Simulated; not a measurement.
Worked example: relaxation of cell and atoms of InSe (R3m, 4 atoms in the cell).

Method of the run: PBEsol, PAW files made with PBE (plane waves).

The change in words: atoms on their sites; relax: default → cell and atoms. Reference geometry:
```
InSe
1.0
    2.01323     1.16234     8.56548
   -2.01323     1.16234     8.56548
    0.00000    -2.32468     8.56548
In Se
2 2
Direct
  0.11230   0.11230   0.11230
  0.00183   0.00183   0.00183
  0.61971   0.61971   0.61971
  0.82581   0.82581   0.82581
```

Reference input (self-consistent single point, DFT, PBEsol, plane waves, PAW files made with PBE): basis.ecutwfc = 30.9 Ry; kpoints.mp_grid.grid = 5 5 5; hamiltonian.xc = pbesol; hamiltonian.pseudopotentials = {kind: paw} (the program's default PAW files); scf.occupations.method = fixed. This run's input differs from it in these lines:

```diff
@@ -7,3 +7,3 @@
   atoms:
-    - { symbol: In, position_ang: [-0.00000000, -0.00000000, 2.88560743] }
+    - { symbol: In, position_ang: [0.00000000, 0.00000000, 2.83560215] }
     - { symbol: In, position_ang: [-0.00000000, -0.00000000, 0.04702449] }
@@ -20,2 +20,4 @@
   occupations: { method: fixed }
+relax:
+  cell: {}
 output:
```

Output (repeated stretches shortened):

```
   [... SCF lines of the steps left out ...]
relax step   1: F+E_penalty+E_count = -21901.27712144 eV  Δ(F+E_penalty+E_count) = +0.000e0 eV  max|allowed force component| = 1.207e-1 eV/Å  Δτ_max = 0.0000 Å  P = -0.051 GPa  Ω = 120.262 Å³  (10 SCF iters, dr2 threshold 1.00e-7 eV, accepted)
relax step   2: F+E_penalty+E_count = -21901.27625542 eV  Δ(F+E_penalty+E_count) = +8.660e-4 eV  max|allowed force component| = 2.093e-1 eV/Å  Δτ_max = 0.0718 Å  P = -0.274 GPa  Ω = 117.365 Å³  energy of the carried Pulay correction = +2.721e-4 eV  [...]
   [... lines left out ...]
relax step   6: F+E_penalty+E_count = -21901.28270789 eV  Δ(F+E_penalty+E_count) = -4.211e-5 eV  max|allowed force component| = 7.477e-4 eV/Å  Δτ_max = 0.0051 Å  P = +0.010 GPa  Ω = 117.118 Å³  energy of the carried Pulay correction = +2.958e-4 eV  [...]
relax step   7: F+E_penalty+E_count = -21901.28241129 eV  Δ(F+E_penalty+E_count) = +2.966e-4 eV  max|allowed force component| = 7.936e-4 eV/Å  Δτ_max = 0.0000 Å  P = +0.009 GPa  Ω = 117.118 Å³  stress off target by 1.20e-2 GPa  SCF on the basis [...]
basis re-selected at this cell: Δ(F+E_penalty+E_count) = +2.966e-4 eV, ΔP = -0.001 GPa vs the last step
the relaxation is at rest under the 6 symmetry operations that the run kept from its start: a minimum is not shown …
Stability not checked: this state was not tested for a lower state beside it, because too few of the mixer's solves of this state at the end of the SCF gave a …
Free energy (F): -21901.282411 eV
Internal energy: -21901.282411 eV  (E = F + TS)
   [... lines left out ...]
Fermi energy:    6.701036 eV
  cell:  # Å, volume = 117.1182 Å³
   [... lines left out ...]
  atoms:
    - { symbol: In, position: [0.11137500329539629, 0.11137500329539629, 0.11137500329539629] }
    - { symbol: In, position: [0.0008132045518780389, 0.0008132045518780389, 0.0008132045518780389] }
    - { symbol: Se, position: [0.6169209875051713, 0.6169209875051713, 0.6169209875051713] }
    - { symbol: Se, position: [0.8285908047253859, 0.8285908047253859, 0.8285908047253859] }
```

The run converged. 

Summary of the result:
```
Item                                                                                 Value
------------------------------------------------  ----------------------------------------
Free energy E − TS (on the zero of these files)                             -21901.2824 eV
Top of the valence band (on the code's own zero)                                   6.70 eV
Gap on the k-point mesh                                                            0.90 eV
Pressure                                                                          0.01 GPa
Final cell                                        a = b = c = 8.6895 Å, α = β = γ = 26.74°
Final volume per atom                                                             29.28 Å³
Relaxation steps                                                                         7
```

The starting cell comes from a database of computed structures (which also holds hypothetical and non-ambient phases and stackings), without a prior relaxation at this level. Its lattice was rescaled by up to half a per cent. The relaxation keeps the symmetry of its start, so its end need not be a minimum. The program's pressure includes its estimate of the finite-basis (Pulay) stress.

Keys are those of the program.
